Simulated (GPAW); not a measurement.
## A short convergence ladder for HfOs (P4mm, 2 atoms in the cell)

```xyz
2
Lattice="3.2273 0.0000 0.0000 0.0000 3.2273 0.0000 0.0000 0.0000 3.2273" Properties=species:S:1:pos:R:3 pbc="T T T"
Hf     0.0000     0.0000     0.0500
Os     1.6136     1.6136     1.6136
```

Base method: PBEsol, GPAW PAW datasets PBEsol (made by gpaw-setup) (plane waves; GPAW).

Base settings: mode = pw; ecut = 600 eV; xc = PBEsol; kpts = 4 4 4; mesh shift (steps) = 0 0 0; occupations.name = methfessel-paxton; occupations.width = 0.1 eV; occupations.order = 0; nbands = -8; symmetry.symmorphic = false.

**The relaxed cell against the cutoff**

On HfOs (Pm-3m, 2 atoms in the cell): atoms on their sites.

In this ladder: convergence.density = 1e-05 e/electron; optimizer = BFGS; fmax = 0.03 eV/Å.

The mesh stays at the base's, so the ladder's end is converged at best in this setting alone.

Only quantities that move along the ladder and can be compared are tabulated.

```tsv
ecut	relaxed volume (Å³/atom)	relaxation steps
300 eV	16.473	2
360 eV	16.635	2
420 eV	16.744	2
510 eV	16.806	0
600 eV	16.806	0
720 eV	16.806	0
900 eV	16.806	0
1200 eV	16.806	0
```

From 510 eV up the starting cell already met the force and stress threshold, so no step was taken and 16.806 Å³/atom is the starting volume. That these rows agree to every digit shows the stopping threshold, not convergence to that precision.

Coarsest ecut whose final volume lies within 0.034 Å³/atom of the last row's, with all finer ones: 510 eV; the step before is off by 0.062 Å³/atom.

At the lowest cutoff the cell shrinks to a volume about 2 % below the starting one, which the highest cutoff leaves as it is.

On the base run: the starting cell comes from a database of computed structures (which also holds hypothetical and non-ambient phases and stackings), without a prior relaxation at this level. Its lattice was rescaled by up to half a per cent. One atom was moved a little off its site on purpose. Spin polarisation is off. Without a gap this mesh is coarse (it stands for a supercell whose shortest vector is 13 Å).
